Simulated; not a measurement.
Worked calculations on one periodic cell of amorphous Al₂₈O₄₃Ca: Al28O43Ca, 72 atoms, volume 816.6 Å³, made by a melt-quench on the CHGNet potential and relaxed with DFT. O atoms were pushed apart under 1.9 Å during the dynamics, to hinder bonds among them. It is a model cell: composition and starting density were chosen by hand, and all elements were melted together. Cycles of charging were run to anneal it. All values below come from PBE, scalar-relativistic without spin-orbit coupling (plane waves to 420 eV, PAW). Sampling: a 2×2×2 Γ-centred mesh; Fermi-Dirac width 0.02 eV; no spin polarisation. Its volume was relaxed, its shape was free, and it stands at a mean pressure of 0.1 GPa with stress components up to 0.2 GPa; the relaxation ran on the zone centre alone. Its density went from a set 3.11 to 3.02 g/cm³. The cell is small and was quenched far faster than a real film, so it is one sample of the glass.

Four energies for an added electron at PBE on the zone centre alone (charged cells in a uniform background, spin-polarised): neutral at the neutral geometry -41362.265 eV; charged at the neutral geometry -41353.897 eV; charged and relaxed -41353.925 eV; neutral at the charged geometry -41362.231 eV.

Find the two relaxation energies and their sum, the reorganisation energy.

On charging: -41353.897 − (-41353.925) = 0.028 eV. On discharging: -41362.231 − (-41362.265) = 0.034 eV. The sum is 0.062 eV. The carrier's level spreads over 58 of the 72 atoms' worth, more than a fifth of the atoms or a third of the atoms of its main element (six at least), and the sum is small, so it counts as a band carrier, whose relaxation energy shrinks as the cell grows. PBE's self-interaction favours spread-out carriers, so a hybrid can localise more.

Four energies for a hole at PBE on the zone centre alone (charged cells in a uniform background, spin-polarised): neutral at the neutral geometry -41362.265 eV; charged at the neutral geometry -41367.046 eV; charged and relaxed -41367.197 eV; neutral at the charged geometry -41362.000 eV.

Find the two relaxation energies and their sum, the reorganisation energy.

On charging: -41367.046 − (-41367.197) = 0.151 eV. On discharging: -41362.000 − (-41362.265) = 0.265 eV. The sum is 0.416 eV. The carrier's level spreads over 9 of the 72 atoms' worth, so it counts as partly localised, most on one O atom with neighbours Al 1.81 Å, Al 1.86 Å, Al 1.93 Å (neutral geometry). The values are uncorrected: the image energy of a point charge in this cell, 2.84 × 14.40 / (2 × 9.3) = 2.2 eV before screening, is screened by electrons alone at the fixed geometry and by ions too after relaxing, and the carrier can be spread before it relaxes, so each term can be off by up to that value times 1/ε∞, some tenths of an eV. PBE's self-interaction favours spread-out carriers, so a hybrid can localise more.
